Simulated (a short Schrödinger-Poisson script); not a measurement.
**Gated Al0.25Ga0.75N/GaN polarisation-induced gas**

Structure: gated Al0.25Ga0.75N/GaN polarisation-induced gas, at 300 K.

```
layer       material  thickness (nm)  Na (cm⁻³)
-----  -------------  --------------  ---------
1      Al0.25Ga0.75N              10          -
2                GaN            6000       2e15
```

Constants are typed, rounded textbook-type inputs, not results; the design itself was drawn at random and stands for no fabricated device. Al0.25Ga0.75N: permittivity 9.35, conduction-band edge (eV) 0.336, gap (eV) 3.91, electron mass (mₑ) 0.23, Nv at 300 K (cm⁻³) 4.6e19. GaN: permittivity 9.5, conduction-band edge (eV) 0, gap (eV) 3.43, Nv at 300 K (cm⁻³) 4.6e19.

Channel valleys (confinement mass, in-plane density-of-states mass, number): Γ 0.2, 0.2, 1. At the gate the conduction-band edge of layer 1 lies 1.17 eV − eVg above the Fermi level of the channel; the field vanishes at the back. Sheet of polarisation charge: +1.2e13 e/cm² at 10 nm from the gate. The barrier under the gate holds no holes. Gaps are held at their typed values at every temperature. Mesh 0.08 nm at interfaces.

From a short Schrödinger-Poisson script (our own, NumPy): 1D Poisson equation in equilibrium, electrons quantum, Hartree plus LDA exchange-correlation (BenDaniel-Duke, 40 states a valley, the channel's in-plane mass for all, wave functions free to enter the barrier), parabolic valleys, classical holes, full ionisation, no traps, pinning or gate leakage.

| Vg (V) | electrons (cm⁻²) | in the channel layer | C (μF/cm²) | Γ E0 (meV) | Γ E1 (meV) |
|---|---|---|---|---|---|
| 0.5 | 8.70e12 | 7.92e12 | 0.766 | -92.7 | 25.4 |
| 0.2 | 7.27e12 | 6.75e12 | 0.755 | -76.9 | 31.4 |
| -0.1 | 5.87e12 | 5.54e12 | 0.743 | -60.5 | 37.4 |
| -0.4 | 4.49e12 | 4.30e12 | 0.730 | -43.3 | 43.7 |
| -0.7 | 3.14e12 | 3.05e12 | 0.710 | -24.3 | 50.9 |
| -1 | 1.84e12 | 1.81e12 | 0.677 | -1.2 | 60.4 |
| -1.3 | 6.39e11 | 6.34e11 | 0.584 | 35.3 | 80.1 |
| -1.6 | 2.00e9 | 1.99e9 | 0.0191 | 192.4 | 221.3 |

Gate voltages with under 1e6 electrons/cm² are left out.

Subbands count from the Fermi level.
